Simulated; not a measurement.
Cell A: a supercell of 72 sites of SiC (4H, P6₃mc) with one empty Si site amid 4 C; H off the lattice sites (1 C at 1.11 Å); the closest two of these centres are 0.9 Å apart; an odd number of electrons; spin state with PBE: net moment 1.0 μB a cell, k-point mesh 3×3×2.
```yaml
crystal:
  lattice:
    - [9.28229, 0.00000, 0.00000]
    - [-4.64114, 8.03870, 0.00000]
    - [0.00000, 0.00000, 10.12928]
  atoms:
    - { symbol: Si, position: [0.22171, 0.11019, 0.93840] }
    - { symbol: Si, position: [0.11135, 0.22490, 0.43622] }
    - { symbol: Si, position: [0.99980, 0.00020, 0.68800] }
    - { symbol: Si, position: [0.99993, 0.00007, 0.18809] }
    - { symbol: C, position: [0.22133, 0.10989, 0.75093] }
    - { symbol: C, position: [0.11060, 0.22203, 0.24930] }
    - { symbol: C, position: [0.99997, 0.00003, 0.50065] }
    - { symbol: C, position: [0.99985, 0.00015, 0.00090] }
    - { symbol: Si, position: [0.22222, 0.44435, 0.93818] }
    - { symbol: Si, position: [0.11079, 0.55542, 0.43777] }
    - { symbol: Si, position: [0.00010, 0.33351, 0.68773] }
    - { symbol: Si, position: [0.00000, 0.33351, 0.18748] }
    - { symbol: C, position: [0.22205, 0.44475, 0.75002] }
    - { symbol: C, position: [0.11094, 0.55533, 0.24998] }
    - { symbol: C, position: [0.99959, 0.33361, 0.50023] }
    - { symbol: C, position: [0.99992, 0.33339, 0.00028] }
    - { symbol: Si, position: [0.22177, 0.77823, 0.93802] }
    - { symbol: Si, position: [0.11105, 0.88895, 0.43779] }
    - { symbol: Si, position: [0.99987, 0.66699, 0.68774] }
    - { symbol: Si, position: [0.00029, 0.66662, 0.18811] }
    - { symbol: C, position: [0.22166, 0.77834, 0.75060] }
    - { symbol: C, position: [0.11106, 0.88894, 0.24977] }
    - { symbol: C, position: [0.00080, 0.66684, 0.50044] }
    - { symbol: C, position: [0.00009, 0.66658, 0.00086] }
    - { symbol: Si, position: [0.55542, 0.11108, 0.93775] }
    - { symbol: Si, position: [0.44567, 0.22308, 0.43682] }
    - { symbol: Si, position: [0.33301, 0.00013, 0.68774] }
    - { symbol: Si, position: [0.33338, 0.99971, 0.18811] }
    - { symbol: C, position: [0.55534, 0.11120, 0.74962] }
    - { symbol: C, position: [0.44479, 0.22154, 0.24951] }
    - { symbol: C, position: [0.33316, 0.99920, 0.50044] }
    - { symbol: C, position: [0.33342, 0.99991, 0.00086] }
    - { symbol: Si, position: [0.55556, 0.44444, 0.93825] }
    - { symbol: H, position: [0.39400, 0.60600, 0.46900] }
    - { symbol: Si, position: [0.33358, 0.33421, 0.68842] }
    - { symbol: Si, position: [0.33287, 0.33158, 0.18881] }
    - { symbol: C, position: [0.55558, 0.44442, 0.74994] }
    - { symbol: C, position: [0.44500, 0.55500, 0.23056] }
    - { symbol: C, position: [0.32171, 0.30980, 0.50618] }
    - { symbol: C, position: [0.33287, 0.33228, 0.99973] }
    - { symbol: Si, position: [0.55565, 0.77778, 0.93818] }
    - { symbol: Si, position: [0.44458, 0.88921, 0.43777] }
    - { symbol: Si, position: [0.33264, 0.66736, 0.68915] }
    - { symbol: Si, position: [0.33272, 0.66728, 0.18852] }
    - { symbol: C, position: [0.55525, 0.77795, 0.75002] }
    - { symbol: C, position: [0.44467, 0.88906, 0.24998] }
    - { symbol: C, position: [0.32880, 0.67120, 0.50385] }
    - { symbol: C, position: [0.33300, 0.66700, 0.99970] }
    - { symbol: Si, position: [0.88881, 0.11119, 0.93786] }
    - { symbol: Si, position: [0.77777, 0.22223, 0.43750] }
    - { symbol: Si, position: [0.66649, 0.99990, 0.68773] }
    - { symbol: Si, position: [0.66649, 0.00000, 0.18748] }
    - { symbol: C, position: [0.88870, 0.11130, 0.74971] }
    - { symbol: C, position: [0.77784, 0.22216, 0.24947] }
    - { symbol: C, position: [0.66639, 0.00041, 0.50023] }
    - { symbol: C, position: [0.66661, 0.00008, 0.00028] }
    - { symbol: Si, position: [0.88892, 0.44458, 0.93775] }
    - { symbol: Si, position: [0.77692, 0.55433, 0.43682] }
    - { symbol: Si, position: [0.66655, 0.33345, 0.68763] }
    - { symbol: Si, position: [0.66679, 0.33321, 0.18746] }
    - { symbol: C, position: [0.88880, 0.44466, 0.74962] }
    - { symbol: C, position: [0.77846, 0.55521, 0.24951] }
    - { symbol: C, position: [0.66692, 0.33308, 0.50025] }
    - { symbol: C, position: [0.66672, 0.33328, 0.00025] }
    - { symbol: Si, position: [0.88981, 0.77829, 0.93840] }
    - { symbol: Si, position: [0.77510, 0.88865, 0.43622] }
    - { symbol: Si, position: [0.66579, 0.66642, 0.68842] }
    - { symbol: Si, position: [0.66842, 0.66713, 0.18881] }
    - { symbol: C, position: [0.89011, 0.77867, 0.75093] }
    - { symbol: C, position: [0.77797, 0.88940, 0.24930] }
    - { symbol: C, position: [0.69020, 0.67829, 0.50618] }
    - { symbol: C, position: [0.66772, 0.66713, 0.99973] }
```

Cell B: a supercell of 72 sites of SiC (4H, P6₃mc) with H off the lattice sites (1 C at 1.12 Å); an odd number of electrons; spin state with PBE: no moments, k-point mesh 3×3×2.
```xyz
73
Lattice="9.2823 0.0000 0.0000 -4.6411 8.0387 0.0000 0.0000 0.0000 10.1293" Properties=species:S:1:pos:R:3 pbc="T T T"
Si     1.5465     0.8950     9.4997
Si    -0.0089     1.7757     4.4334
Si     0.0022     0.0118     6.9747
Si     0.0036    -0.0050     1.9070
C      1.5484     0.9024     7.5939
C     -0.0019     1.7796     2.5327
C     -0.0028    -0.0220     5.0748
C     -0.0015     0.0021     0.0105
Si    -0.0028     3.5743     9.4994
Si    -1.5470     4.4584     4.4314
Si    -1.5470     2.6825     6.9683
Si    -1.5470     2.6757     1.9007
C     -0.0030     3.5793     7.5955
C     -1.5470     4.4625     2.5301
C     -1.5470     2.6745     5.0699
C     -1.5470     2.6805     0.0044
Si    -1.5470     6.2585     9.4942
Si    -3.0842     7.1504     4.4310
Si    -3.0879     5.3623     6.9715
Si    -3.0825     5.3632     1.8904
C     -1.5470     6.2612     7.5916
C     -3.0908     7.1440     2.5302
C     -3.0771     5.3693     5.0711
C     -3.0894     5.3613    -0.0003
Si     4.6417     0.8950     9.4997
Si     3.0941     1.7856     4.4233
Si     3.0941     0.0089     6.9647
Si     3.0941     0.0010     1.8974
C      4.6398     0.9024     7.5939
C      3.0941     1.7882     2.5247
C      3.0941     0.0105     5.0677
C      3.0941     0.0030     0.0005
Si     3.0941     3.5694     9.5066
Si     1.4470     4.4512     4.3803
Si     1.5376     2.6861     6.9718
Si     1.5430     2.6687     1.8940
C      3.0941     3.5880     7.5957
C      1.5380     4.4627     2.5111
C      1.5397     2.6840     5.0629
C      1.5446     2.6804     0.0002
Si     1.5401     6.2587     9.5145
Si    -0.0099     7.1504     4.4310
Si    -0.0062     5.3623     6.9715
Si    -0.0116     5.3632     1.8904
C      1.5331     6.2687     7.6085
C     -0.0033     7.1440     2.5302
C     -0.0170     5.3693     5.0711
C     -0.0047     5.3613    -0.0003
Si     7.7352     0.8955     9.5034
Si     6.1971     1.7757     4.4334
Si     6.1860     0.0118     6.9747
Si     6.1846    -0.0050     1.9070
C      7.7352     0.8974     7.5984
C      6.1901     1.7796     2.5327
C      6.1910    -0.0220     5.0748
C      6.1897     0.0021     0.0105
Si     6.1910     3.5743     9.4994
Si     4.7412     4.4512     4.3803
Si     4.6506     2.6861     6.9718
Si     4.6452     2.6687     1.8940
C      6.1912     3.5793     7.5955
C      4.6502     4.4627     2.5111
C      4.6485     2.6840     5.0629
C      4.6436     2.6804     0.0002
Si     4.6481     6.2587     9.5145
Si     3.0941     7.1627     4.4331
Si     3.0941     5.4056     7.0751
Si     3.0941     5.3518     1.8974
C      4.6551     6.2687     7.6085
C      3.0941     7.1266     2.5470
C      3.0941     5.3008     5.0907
C      3.0941     5.3603     0.0028
H      3.0941     4.2412     5.4530
```

Cell C: a supercell of 72 sites of SiC (4H, P6₃mc) with H off the lattice sites (3 Si at 1.93 Å and 6 C at 2.14–2.29 Å); an odd number of electrons; spin state with PBE: net moment 1.0 μB a cell, k-point mesh 3×3×2.
```xyz
73
Lattice="9.2823 0.0000 0.0000 -4.6411 8.0387 0.0000 0.0000 0.0000 10.1293" Properties=species:S:1:pos:R:3 pbc="T T T"
Si     1.5467     0.8910     9.4962
Si    -0.0036     1.7842     4.4350
Si     0.0003    -0.0003     6.9643
Si     0.0000    -0.0001     1.9011
C      1.5473     0.8905     7.5942
C     -0.0008     1.7858     2.5283
C      0.0006    -0.0004     5.0654
C     -0.0003     0.0001     0.0027
Si    -0.0020     3.5734     9.4962
Si    -1.5470     4.4669     4.4336
Si    -1.5470     2.6799     6.9643
Si    -1.5470     2.6795     1.9011
C     -0.0021     3.5742     7.5942
C     -1.5470     4.4654     2.5274
C     -1.5470     2.6801     5.0654
C     -1.5470     2.6791     0.0027
Si    -1.5470     6.2522     9.4923
Si    -3.0932     7.1449     4.4336
Si    -3.0943     5.3589     6.9618
Si    -3.0871     5.3631     1.8977
C     -1.5470     6.2522     7.5885
C     -3.0945     7.1456     2.5274
C     -3.0956     5.3582     5.0639
C     -3.0929     5.3598     0.0002
Si     4.6415     0.8910     9.4962
Si     3.0941     1.8027     4.4356
Si     3.0941     0.0002     6.9618
Si     3.0941    -0.0082     1.8977
C      4.6409     0.8905     7.5942
C      3.0941     1.7808     2.5163
C      3.0941     0.0016     5.0639
C      3.0941    -0.0015     0.0002
Si     3.0941     3.5727     9.4969
Si     1.5612     4.4577     4.4356
Si     1.5438     2.6776     6.9750
Si     1.5415     2.6763     1.8909
C      3.0941     3.5727     7.5939
C      1.5423     4.4686     2.5163
C      1.5289     2.6690     5.0863
C      1.5455     2.6786    -0.0029
Si     1.5454     6.2536     9.4962
Si    -0.0009     7.1449     4.4336
Si     0.0002     5.3589     6.9618
Si    -0.0070     5.3631     1.8977
C      1.5447     6.2533     7.5942
C      0.0004     7.1456     2.5274
C      0.0015     5.3582     5.0639
C     -0.0012     5.3598     0.0002
Si     7.7352     0.8931     9.4965
Si     6.1918     1.7842     4.4350
Si     6.1879    -0.0003     6.9643
Si     6.1882    -0.0001     1.9011
C      7.7352     0.8931     7.5914
C      6.1890     1.7858     2.5283
C      6.1876    -0.0004     5.0654
C      6.1885     0.0001     0.0027
Si     6.1902     3.5734     9.4962
Si     4.6270     4.4577     4.4356
Si     4.6444     2.6776     6.9750
Si     4.6467     2.6763     1.8909
C      6.1903     3.5742     7.5942
C      4.6459     4.4686     2.5163
C      4.6593     2.6690     5.0863
C      4.6427     2.6786    -0.0029
Si     4.6428     6.2536     9.4962
Si     3.0941     7.1496     4.4350
Si     3.0941     5.3628     6.9750
Si     3.0941     5.3654     1.8909
C      4.6435     6.2533     7.5942
C      3.0941     7.1464     2.5283
C      3.0941     5.3800     5.0863
C      3.0941     5.3608    -0.0029
H      3.0942     3.5726     3.6774
```

All numbers come from an electronic-structure code, plane waves with PAW, its PAW set soft_1, cutoff 420 eV. The structures are at rest with PBE, within the held lattices. Neutral cells; Fermi-Dirac smearing of at most 0.05 eV in the solids, energies taken to zero width. Larger cells are relaxed from a start prepared with the learned potential CHGNet, on a coarser mesh till forces fall under 0.03 eV/Å, which some starts already meet. Cells are local rest points, mostly with their start's symmetry. Spin states are those reached from the starting moments, not proven ground states. No correction for cell size. A dispersion term ran beside these levels; it doesn't touch the electrons. Electrons of density maxima off the nuclei are shared among the atoms. Mean over the atoms, with the range where they differ; positive means electrons lost.

Question: Rank these by Bader charge of H (e) (lowest first), as PBE gives it.

Answer: C (-0.17), A (0.09), B (0.18)
